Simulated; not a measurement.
**Response to strain in Pd**

The parent structure is Pd in the fcc (Cu type) structure (space group Fm-3m, No. 225; a = 3.9428 Å). Axes: x, y, z lie along the cube axes.

Strains are applied to the cell and any free atomic positions relax; under biaxial strain the out-of-plane vector relaxes too; under stress the whole cell relaxes.

Level of theory: PBE, PAW, cutoff 420 eV, without spin-orbit coupling.

Notes on the quantities. energy relative to the base: free energy F.

```csv
case,energy relative to the base,volume per atom
base,0 meV/atom,15.32 Å³
"biaxial strain +1.86 %, plane normal [001], relaxed out of plane",+3.3 meV/atom,15.44 Å³
isotropic strain −2.55 %,+53 meV/atom,14.18 Å³
isotropic strain +2.93 %,+54 meV/atom,16.71 Å³
isotropic strain +3.16 %,+63 meV/atom,16.82 Å³
uniaxial strain ε_xx = −3.00 %,+9.1 meV/atom,14.86 Å³
uniaxial strain ε_xx = −2.50 %,+6.3 meV/atom,14.94 Å³
"uniaxial stress, 0.5 GPa compression along z",+0.2 meV/atom,15.31 Å³
"uniaxial stress, 5 GPa compression along x",+51 meV/atom,15.37 Å³
"uniaxial stress, 8 GPa compression along x",+60 meV/atom,15.32 Å³
```

Without a gap, meshes like the base's 20×20×20 leave anisotropic stresses uncertain by several tenths of a GPa, and small strain energies with them. Stability under load was not tested beyond the relaxation. The final runs are not spin-polarised. Pd lies near a magnetic instability that expansion can trigger; it was not tested. Under uniaxial stress, 5 GPa compression along x and uniaxial stress, 8 GPa compression along x the cell changed shape so far that it is another structure.
